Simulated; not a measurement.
Band offset of AlAs/GaP (001) on AlAs by the potential line-up, from a (001) superlattice of 6 double layers of AlAs and 6 of GaP (both in the zinc blende type), in-plane lattice that of AlAs; the last plane of GaP is replaced by that of AlAs, so both interfaces are alike; the cell holds Al6As7Ga6P5. Offsets are the edge of GaP less that of AlAs.

Levels used, each named beside its values: PBE (plane waves to 420 eV, PAW); HSE06 (plane waves to 420 eV, PAW). Geometries and values that name no level are of the first. Scalar-relativistic, without spin–orbit coupling; PBE gaps are too small against experiment. Its k-point mesh 6×6×1, Fermi–Dirac width 0.01 eV. HSE06 ran on meshes of its own (5×5×4); its edges and gaps are taken over the mesh and over extra points off it, mostly where PBE has its edges.

| quantity (eV) | AlAs | GaP |
|---|---|---|
| valence edge over the bulk's mean potential (HSE06) | 0.611 | 2.809 |
| conduction edge over the same (HSE06) | 2.743 | 4.534 |

In the superlattice the mean electrostatic potential energy in GaP lies -1.844 eV against that in AlAs (PBE).

Problem. Work out the offsets.

Solution. Valence: 2.809 − (0.611) + (-1.844) = +0.35 eV. Conduction: 4.534 − (2.743) + (-1.844) = -0.05 eV.
